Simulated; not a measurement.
ZnS under load (space group I-4m2), the program with r2SCAN with spin-orbit coupling, rigid bands. Condition of this run: uniaxial stress along [001] of 3 GPa (compression positive) (the target of the relaxation). Band gap 2.67 eV, N_c = 2.41e18 cm⁻³ and N_v = 1.07e19 cm⁻³ at 300 K, conductivity masses along z (a = (0.00, 2.74, 2.52) Å; b = (2.74, 0.00, 2.52) Å; c = (2.74, 2.74, 0.00) Å) of 0.210 mₑ (electrons) and 0.406 mₑ (holes). Take k_BT = 0.02585 eV.

### Question
What thermal injection velocity √(2k_BT/πm) limits a ballistic channel along the direction named?

### Answer
1.17e7 cm/s for electrons and 8.44e6 cm/s for holes, a ratio of √(m_h/m_e) = 1.39, for dilute carriers.

### Question
A film of it is 5 nm thick, with its normal along the direction named. Estimate the confinement energies in an infinite well.

### Answer
ħ²π²/(2m t²) = 0.376 eV·nm²/(m/mₑ × t²) gives 71.6 meV for electrons and 37.0 meV for holes, so the gap would widen to about 2.78 eV. Finite barriers and nonparabolic bands lower this, and with several valleys or bands at the same edge energy the heaviest mass along the normal sets the lowest level, not this average. Stress along [001] splits the valence top, so for holes the splitting counts as well as the masses.

### Question
Find the intrinsic carrier density and the intrinsic Fermi level.

### Answer
n_i = √(N_c N_v) exp(−E_g/2k_BT) = 5.08e18 × exp(−51.64) = 1.9e-4 cm⁻³. The level lies (k_BT/2) ln(N_v/N_c) = 19 meV from mid-gap (positive towards the conduction band). Each 0.1 eV added to the gap lowers n_i by a factor of 6.9.

Rigid bands with the computed gap; masses take one relaxation time for all states. Geometry: cell and atoms relaxed with PBEsol.
